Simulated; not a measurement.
Start of a relaxation of Mg-slab on GaN-ML (a run towards one local minimum of the spacing) (facing atoms over hollows or bridges; GaN-ML a predicted or substrate-bound sheet, here free; layers strained to one cell):

```xyz
6
Lattice="3.2070 0.0000 0.0000 -1.6035 2.7774 0.0000 0.0000 0.0000 28.7800" Properties=species:S:1:pos:R:3 pbc="T T T"
Ga     0.0000     1.8516     9.0000
N      1.6035     0.9258     9.0000
Mg     0.0000     0.0000    12.1000
Mg     0.0000     1.8516    14.6600
Mg     0.0000     0.0000    17.2200
Mg     0.0000     1.8516    19.7800
```

All values below come from PBE+D3(BJ) (plane waves to 420 eV, PAW). Spin–orbit coupling is left out. Its k-point mesh 15×15×1, Fermi–Dirac width 0.05 eV. A dipole correction is on.

Held fixed: the whole cell; x and y of atoms 5, 6 are held; free forces relaxed under 0.012 eV/Å.

### Question
What does it relax into, and how much energy is released?

### Answer
The energy falls by 0.010 eV, and the end has space group P3m1, which the start had and the run cannot lower; the largest move of an atom within the cell is 0.077 Å (N2).

```xyz
6
Lattice="3.2070 0.0000 0.0000 -1.6035 2.7774 0.0000 0.0000 0.0000 28.7800" Properties=species:S:1:pos:R:3 pbc="T T T"
Ga     0.0000     1.8516     8.9933
N      1.6035     0.9258     8.9232
Mg     0.0000     0.0000    12.1376
Mg     0.0000     1.8516    14.6875
Mg     0.0000     0.0000    17.2176
Mg     0.0000     1.8516    19.8008
```
